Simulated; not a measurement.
Time series of an NVE run of composition Si15B, cell Si60B4, brought to this temperature after a much hotter stage, at a temperature that wasn't checked against the liquidus, so perhaps supercooled [in the run: it was liquid; density 2.47 g/cm³]. Computed with PBE (plane waves, PAW). Free energies are counted from the first row's. On the run's last frame a denser k-mesh moved the forces by 0.117 eV/Å rms, the static pressure by 0.16 GPa and the free energy by 6 meV/atom, which is about how far such values are converged.

| t (fs) | F − F0 (eV) | E_kin (eV) | P (GPa) |
|---|---|---|---|
| 0.0 | 0.000 | 16.304 | 0.22 |
| 126.0 | 1.950 | 14.350 | 1.94 |
| 252.0 | 1.813 | 14.491 | 0.83 |
| 378.0 | 0.365 | 15.937 | 0.53 |
| 504.0 | 0.796 | 15.507 | -0.17 |
| 630.0 | 1.927 | 14.373 | 0.57 |
| 756.0 | 0.608 | 15.699 | -1.78 |
| 882.0 | 2.430 | 13.872 | 0.15 |
| 1008.0 | -0.071 | 16.375 | -1.42 |
| 1134.0 | 3.593 | 12.714 | -0.60 |
| 1260.0 | 0.992 | 15.306 | -0.20 |
| 1386.0 | 2.926 | 13.379 | -0.64 |
| 1512.0 | 2.917 | 13.389 | 1.54 |
| 1638.0 | 1.832 | 14.471 | 0.28 |
| 1764.0 | 2.982 | 13.324 | 0.92 |
| 1890.0 | 2.489 | 13.815 | -0.01 |
| 2016.0 | 1.431 | 14.873 | 0.52 |
| 2142.0 | 1.623 | 14.678 | -1.59 |
| 2268.0 | 0.890 | 15.413 | 0.08 |
| 2394.0 | 1.730 | 14.575 | -1.36 |
| 2520.0 | 1.576 | 14.733 | -0.88 |
| 2646.0 | 3.279 | 13.030 | 0.12 |
| 2772.0 | 0.889 | 15.414 | -0.01 |
| 2898.0 | 2.739 | 13.566 | -0.12 |
| 3024.0 | 2.716 | 13.589 | 0.64 |
| 3150.0 | 1.809 | 14.498 | -1.52 |
| 3276.0 | 1.707 | 14.593 | -0.35 |
| 3402.0 | 3.503 | 12.806 | 0.87 |
| 3528.0 | 1.350 | 14.953 | -1.34 |
| 3654.0 | 2.396 | 13.909 | 0.99 |
| 3780.0 | 2.193 | 14.109 | 0.62 |
| 3906.0 | 1.875 | 14.428 | -0.15 |
| 4032.0 | 1.104 | 15.200 | 0.55 |
| 4158.0 | 2.008 | 14.291 | -0.64 |
| 4284.0 | 0.448 | 15.853 | -0.30 |
| 4410.0 | 3.009 | 13.299 | 0.42 |
| 4536.0 | 1.586 | 14.722 | -0.72 |
| 4662.0 | 2.333 | 13.967 | 1.17 |
| 4788.0 | 1.323 | 14.978 | -1.89 |
| 4914.0 | 1.247 | 15.060 | 0.15 |
| 5040.0 | 0.414 | 15.882 | 0.10 |
| 5166.0 | -0.558 | 16.855 | -0.20 |
| 5292.0 | 4.126 | 12.181 | 0.73 |
| 5418.0 | 2.085 | 14.223 | -0.50 |
| 5544.0 | 3.673 | 12.633 | -0.75 |
| 5670.0 | 2.069 | 14.236 | -0.29 |
| 5796.0 | 2.933 | 13.372 | -1.87 |
| 5922.0 | 2.325 | 13.981 | -1.02 |
| 6048.0 | 3.110 | 13.195 | -1.20 |
| 6174.0 | 1.818 | 14.489 | 0.52 |
| 6300.0 | 2.774 | 13.533 | -0.68 |
| 6426.0 | 2.977 | 13.325 | 0.53 |
| 6552.0 | 1.955 | 14.350 | 0.40 |

Task: Estimate the mean temperature and pressure of the run and judge its energy conservation.

Result: With 3N − 3 = 189 degrees of freedom, T = 2⟨E_kin⟩/((3N − 3)k_B) = 1767 ± 11 K over all steps; mean pressure -0.15 ± 0.14 GPa; F + E_kin drifts by 0.00 meV/atom per ps, negligible against the kinetic energy.
